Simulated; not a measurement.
Effective masses and thermopower of BP under load (space group I-4m2)

Input:

```
CELL_PARAMETERS angstrom
      0.00000     2.24586     2.34578
      2.24586     0.00000     2.34578
      2.24586     2.24586     0.00000
ATOMIC_POSITIONS crystal
  B  0.00000 0.00000 0.00000
  P  0.25000 0.25000 0.25000
```

Method: PBE with spin-orbit coupling, rigid bands (plane waves, PAW). Condition of this run: uniaxial stress along [001] of -12 GPa (compression positive) (the target of the relaxation). Cell: cell and atoms relaxed with PBEsol, then loaded as said.

- band gap = 0.92 eV
- electron conductivity mass (300 K, dilute) = 0.40 (x), 0.40 (y), 0.25 (z) mₑ
- hole conductivity mass (300 K, dilute) = 0.37 (x), 0.37 (y), 0.28 (z) mₑ
- effective density of states N_c (300 K) = 2.7e19 cm⁻³
- effective density of states N_v (300 K) = 1.2e19 cm⁻³
- density-of-states mass, electrons = 1.04 mₑ
- density-of-states mass, holes = 0.60 mₑ
- Seebeck coefficient, n-type 1e19 cm⁻³, 300 K = -299 μV/K
- best n-type power factor at 300 K for τ = 10 fs (best axis; densities from 1e16 to 1e21 cm⁻³ tried, whether or not they can be reached) = 17.6 μW/(cm·K²) at 1e20 cm⁻³
- Seebeck coefficient, p-type 1e19 cm⁻³, 300 K = 269 μV/K
- best p-type power factor at 300 K for τ = 10 fs (best axis; densities from 1e16 to 1e21 cm⁻³ tried, whether or not they can be reached) = 9.2 μW/(cm·K²) at 3e19 cm⁻³

Rigid bands; masses and Seebeck coefficients take one relaxation time τ for all states and one kind of carrier; polarons and phonon drag are left out. Geometry: cell and atoms relaxed with PBEsol.
